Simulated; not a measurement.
Step 2 of the relaxation of Si vacancy + 1 H in alpha quartz, charge −3: positions (Å) and forces (eV/Å). Level of theory: PBE, PAW (plane waves to 420 eV). 2×2×2 Γ-centred k-points, no spin polarisation. The relaxation began from host sites, with small random moves. Other starts of this defect can end lower.

```
72
Lattice="10.0423 0.0000 0.0000 -5.0211 8.6968 0.0000 0.0000 0.0000 11.0190" Properties=species:S:1:pos:R:3:forces:R:3 pbc="T T T"
Si     2.3934     0.0162     3.6623    0.0982   -0.0355   -0.5393
Si     1.3329     2.2900     0.0022   -2.6916   -1.7701    2.7004
O     -1.1628     3.2001     3.1154    1.7970    2.2426    1.5624
O      0.2926     1.7711     1.1048    0.8646   -0.0292   -0.1454
O      1.4915     1.1325     4.3588   -0.3721    0.6184    0.9515
O      0.8775     3.6933     4.8371    0.6585    0.4443    0.7387
O      3.3532     0.7018     2.5363    0.0326   -0.3400    0.1388
O      2.7668     2.5447     0.6971    1.1151    0.2357    0.0729
Si    -1.1898     2.0603     7.3455   -0.4184    0.2422   -0.1269
Si     2.4055     0.0038     9.1822   -0.0627    0.5568    0.6255
Si     1.3102     2.2943     5.5012   -0.3344    0.2581   -1.1618
O     -1.0730     3.2348     8.4702   -0.0179   -0.0629   -0.4662
O      0.2531     1.8116     6.6428    0.0582   -0.2635    0.1903
O      1.4600     1.1111     9.8896    0.6642   -0.4931   -0.9261
O      0.8265     3.6113    10.3082   -0.3856    2.1788   -1.7838
O      3.3471     0.6893     8.0361   -0.0570   -0.2249    0.0573
O      2.7574     2.5446     6.2099    0.1777   -0.1183    0.2467
Si    -3.7167     6.4274     1.8298   -0.0970    0.3167    0.3068
Si    -0.1840     4.3373     3.7230   -1.9699   -4.5623   -3.3242
Si    -1.1946     6.6154     0.0077   -0.0254   -0.2824    0.5571
O     -3.5763     7.6011     2.9698    0.1683   -0.4931   -0.1955
O     -2.2861     6.1600     1.1255    0.1523    0.3017   -0.2949
O     -1.0756     5.4867     4.4026   -0.4827    2.1830    1.4884
O     -1.6770     8.0351     4.8077    0.0119   -0.0824    0.2629
O      0.7780     5.0451     2.5327    0.1155   -0.3595    0.7508
O      0.2301     6.8774     0.7169    0.0136    0.1077   -0.2928
Si    -3.7099     6.4388     7.3444    0.0024   -0.2042   -0.0042
Si    -0.1375     4.3361     9.1944    0.4076   -0.8302    1.0783
Si    -1.1867     6.6540     5.5141    0.0791   -0.4789   -0.6872
O     -3.5794     7.5940     8.4847   -0.0680   -0.1622   -0.1842
O     -2.2622     6.1746     6.6568   -0.1079    0.1814    0.1039
O     -1.0752     5.4559     9.8937    0.0155    0.1892   -0.3187
O     -1.6699     8.0021    10.3146   -0.1083    0.0186   -0.3602
O      0.8249     5.0294     8.0636   -0.1234   -0.0250    0.0946
O      0.2513     6.8987     6.2281    0.1332    0.0477    0.3860
Si     3.8452     2.0685     1.8219    1.0676   -0.0223   -1.0404
Si     7.4355    -0.0591     3.6366    3.9683    3.1856   -3.6429
Si     6.3429     2.3412     0.0057    6.8592   -0.5028    0.7300
O      3.9770     3.2287     2.9554   -0.0139    0.1889    0.1932
O      5.3033     1.8074     1.0817   -3.2630   -0.4492    1.7701
O      6.4902     1.0580     4.3758   -1.1443    1.0121    1.5646
O      5.8585     3.6505     4.8015   -0.2118    0.0799    0.1795
O      8.4565     0.5395     2.5418   -1.5718   -1.6078    1.4774
O      7.8362     2.6219     0.5823   -2.8199   -0.2000   -1.6802
Si     3.8307     2.0708     7.3300    0.3950   -0.0004   -0.2802
Si     7.3916     0.0187     9.1896   -0.1010    0.5879    1.0275
Si     6.3635     2.2584     5.4831    0.3659   -1.0654   -1.5352
O      3.9445     3.2431     8.4471   -0.1100    0.2032   -0.0315
O      5.2690     1.7938     6.6160   -0.3250    0.1391    0.2637
O      6.4167     1.1104     9.8238   -0.8662    0.3711   -0.0546
O      5.8296     3.6790    10.2781   -1.6009    1.3701   -1.2224
O      8.3514     0.6839     8.0449    0.3107   -0.2124   -0.1386
O      7.7775     2.5367     6.2175    0.2563    0.0723    0.6221
Si     1.3002     6.3854     1.8613    0.0845    0.8911    0.4693
Si     4.9146     4.3471     3.6731    0.5190   -0.3852   -0.4251
Si     3.7980     6.6313     0.0057   -0.1803    0.6148    1.0891
O      1.4284     7.5629     2.9734   -1.7143   -1.7211   -0.1594
O      2.7411     6.1365     1.1442    0.2551   -0.3235   -0.4494
O      3.9591     5.4364     4.3910   -0.1147    0.1412    0.4798
O      3.3385     7.9690     4.8221   -0.0069   -1.0164    1.6236
O      5.8450     5.0566     2.5405   -0.3331   -0.0087    0.2985
O      5.2487     6.8954     0.7070   -0.0623   -0.2545   -0.3721
Si     1.3139     6.4089     7.3703   -0.1249    0.3408   -0.2508
Si     4.8815     4.3668     9.1703    0.2307   -0.5100    0.7603
Si     3.8109     6.6118     5.5241   -0.3495    0.4164   -0.7928
O      1.4225     7.5866     8.4837    0.0419   -0.4355   -0.3280
O      2.7491     6.1252     6.6680    0.1792   -0.2174    0.1403
O      3.9193     5.4721     9.8860    0.0666   -0.1508   -0.4556
O      3.2740     7.9981    10.3481    0.0828   -0.0629   -0.7641
O      5.8289     5.0569     8.0394    0.0624    0.2905   -0.2181
O      5.2553     6.8983     6.2209    0.2762   -0.0689    0.2344
H     -0.6255     1.8866     1.5780    0.6495    0.0066   -0.5840
```

The cell's energy here lies 2.49 eV above the relaxed end, reached after 21 steps.
